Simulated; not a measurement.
System: CrCl₂ (Pnnm, No. 58). Method: PBE0 (PAW).

Run with plane-wave cutoff 460 eV, 4×4×8 k mesh (along the axes of the cell as run), Fermi–Dirac smearing 0.01 eV, spin-polarised with parallel moments, scalar-relativistic PAW data made under PBE.

Cell (relaxed at this level):

```
CrCl2
1.0
    6.29443     0.00000     0.00000
    0.00000     6.89562     0.00000
    0.00000     0.00000     3.48677
Cr Cl
2 4
Direct
  0.00000   0.00000   0.00000
  0.50000   0.50000   0.50000
  0.29250   0.36054   0.00000
  0.70750   0.63946   0.00000
  0.79250   0.13946   0.50000
  0.20750   0.86054   0.50000
```
The run started spin-polarised and ended ferromagnetic, with 8 μB per cell (3.46 μB on each Cr site).

### Question
Predict the band gap, smallest direct gap on the k points sampled and Γ–Γ gap.

### Answer

band gap: 4.29 eV (indirect)
smallest direct gap on the k points sampled: 4.49 eV
Γ–Γ gap: 4.62 eV

Note: the magnetic order was assumed, not searched for or taken from measurement; the volume lies 10 % above that of the published cell.

The computed numbers hold no vibrational or temperature effects.
